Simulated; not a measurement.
**PbTe: biaxial strain +2.50 %, plane normal [111], relaxed out of plane**

The reference is PbTe in the rock salt structure (space group Fm-3m, No. 225; a = 6.5343 Å). Axes: x, y, z lie along the cube axes.

One thing is altered: tensile biaxial strain of 2.50 % in the plane normal to [111], as in epitaxy on a mismatched substrate; the out-of-plane cell vector and the atoms relax.

Level of theory: r2SCAN, PAW, 500 eV (no spin-orbit coupling). k-mesh 9×9×9 (Γ-centred); smearing 0.05 eV (Fermi–Dirac).

| quantity | base | changed | shift |
|---|---|---|---|
| volume per atom | 34.87 Å³ | 35.71 Å³ | +0.84 Å³ |
| space group | Fm-3m (No. 225) | R-3m (No. 166) | – |
| shortest interatomic distance | 3.267 Å | 3.295 Å | +0.028 Å |
| energy relative to the base (free energy F) | 0 meV/atom | +8.1 meV/atom | +8.1 meV/atom |
| pressure (mean of the normal stresses, compression positive) | 0.00 GPa | -0.97 GPa | -0.97 GPa |
| band gap | 1.09 eV | 0.81 eV | -0.28 eV |
| gap character | – | indirect, L → T | – |
| smallest direct gap | 1.09 eV | 1.08 eV | -0.01 eV |
| electron mass | 0.34 mₑ along k, 0.12 mₑ across (at L) | 0.39 mₑ along k, 0.12 mₑ across (at T) | – |
| out-of-plane strain | – | -2.53 % | – |
| ratio −ε⊥/ε∥ | – | 1.01 | – |
| mean in-plane stress (compression positive) | – | -1.5 GPa | – |

With Pb and Te present, leaving out spin-orbit coupling can change the band edges. Effective masses come from finite differences of ±0.01 Å⁻¹. Along k means along the line from Γ to the band edge. Stability against distortions was not tested. k-point labels follow each cell's own Brillouin zone.
